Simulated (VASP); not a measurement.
PbI2: energy against strain

PbI2 (1T layered, P-3m1, 41.818 Å³/atom and stress up to 0.02 GPa in the relaxed cell, c along z) under an equal strain ε along x and y, with z held. PBEsol in VASP (plane waves, PAW), 480 eV, 8×8×6 Γ-centred mesh, Gaussian smearing 0.05 eV; ions are relaxed, or left where forces stay under 0.02 eV/Å, within the symmetry of each cell.

Here s stands for strain and y for E less E0.

```
strain (%)  E less E0 (meV/atom)
----------  --------------------
-3.00                          ?
-1.50                       2.36
-1.00                       1.12
0.00                        0.00
0.50                        0.01
1.00                        0.45
1.50                        1.27
```

The 6 complete rows are fitted with a parabola, y against s. Least squares gives y = -0.014 - 0.3547·s + 0.8106·s². Residuals (row less fit): 0.018, -0.031, 0.014, -0.001, 0.008, -0.008; standard error 0.023 (degrees of freedom: 3). Twice the quadratic coefficient over the volume, 2 × 0.8106 meV × 10⁴ × 0.1602 / 41.818 Å³, is the elastic constants 2(C11 + C12) = 62.1 ± 0.8 GPa (± standard error of the fit, which holds the terms cut off).

Question: Predict the withheld y at s = -3.00 from the fit, and compare with the calculation.

Answer: y = -0.014 - 0.3547 × (-3.0) + 0.8106 × (-3.0)² = 8.346 meV/atom. The calculation gives 8.95 meV/atom, 0.604 meV/atom above the prediction (6.7 % of the range of y in the table). The row lies outside the fitted rows, so this is an extrapolation. From the scatter of the fitted rows alone, a prediction at this place has a standard error of 0.092 meV/atom, so the miss is 6.6 times that.

A polynomial of degree 3 through the 11 other runs of the series gives 8.91 there, so most of the miss is curvature that the fit leaves out. Spin-orbit coupling is left out, which can shift these values for the heavy elements here. For PbI2: without a dispersion term in the relaxation, distances and binding between the weakly bound layers, chains or molecules are unreliable, and so is what depends on them. Rows are the converged runs of the series near zero and its far end, less any whose ions stayed unrelaxed beside relaxed ones; series whose fitted rows scatter by over a few per cent of the range, as at a crossing or softening among them, aren't shown in this form. Most that stay on the fit to the last digits aren't either.
